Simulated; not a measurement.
NaCl, response to strain

The reference is NaCl in the rock salt structure (space group Fm-3m, No. 225).

```
CELL_PARAMETERS angstrom
      0.00000     2.80073     2.80073
      2.80073     0.00000     2.80073
      2.80073     2.80073     0.00000
ATOMIC_POSITIONS crystal
  Na 0.00000 0.00000 0.00000
  Cl 0.50000 0.50000 0.50000
```

Cartesian axes are those of the cell as printed.

Strains are applied to the cell and any free atomic positions relax; under biaxial strain the out-of-plane vector relaxes too.

All numbers come from PBEsol, scalar-relativistic without spin-orbit coupling.

| biaxial strain, plane normal [001], relaxed out of plane (%) | band gap (eV) |
|---|---|
| -3 | 5.18 |
| -2.5 | 5.15 |
| -2 | 5.12 |
| -1.5 | ? |
| -1 | 5.06 |
| -0.5 | 5.04 |
| 0 | 5.01 |

Q: Fit E_g = E₀ + Dε (ε in %) to the rows shown and predict the withheld row.

A: Least squares on the printed values gives E₀ = 5.01 eV, D = -56.4 meV per % of strain (largest residual 0.01 eV); this predicts 5.09 eV, and the run gives 5.09 eV, in agreement.

Semilocal Kohn–Sham gaps tend to fall short of experiment. No phonon test of stability was made.
